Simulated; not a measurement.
Start from SrO in the rock salt structure (space group Fm-3m, No. 225; a = 5.1224 Å). Axes: x, y, z lie along the cube axes.

Computed with PBEsol (plane waves to 420 eV, PAW, scalar-relativistic without spin-orbit coupling).

Before the change:

The valley order is X along ⟨100⟩ 3.20 eV; Γ 3.93 eV and the valence-band top at Γ comes out as 0.00, 0.00, 0.00 eV.

It is then changed as follows: biaxial strain −0.42 %, plane normal [111], relaxed out of plane (Cartesian); in-plane vectors clamped, the third vector and the atoms free.

Problem. How does this affect the valley order?

Solution. The valley order (the lowest conduction-band minima on the path, energy above the VBM, named in the base's zone) becomes X along ⟨100⟩ 3.19 eV (all three X valleys stay equivalent, since the threefold axis along [111] is kept); Γ 3.97 eV (base: X along ⟨100⟩ 3.20 eV; Γ 3.93 eV).

Problem. Estimate the effect on the valence-band top at Γ.

Solution. The valence-band top at Γ (three highest levels, from the VBM) becomes 0.00, 0.00, -0.01 eV (base: 0.00, 0.00, 0.00 eV).

Problem. Estimate the effect on the out-of-plane strain.

Solution. The out-of-plane strain comes out as +0.28 %.

Problem. Predict the new energy relative to the base.

Solution. The energy increases by 0.3 meV/atom.

The levels and masses belong to the bands next to the band gap. Stability against distortions was not tested.

The program is a quantum-chemistry and plane-wave code.
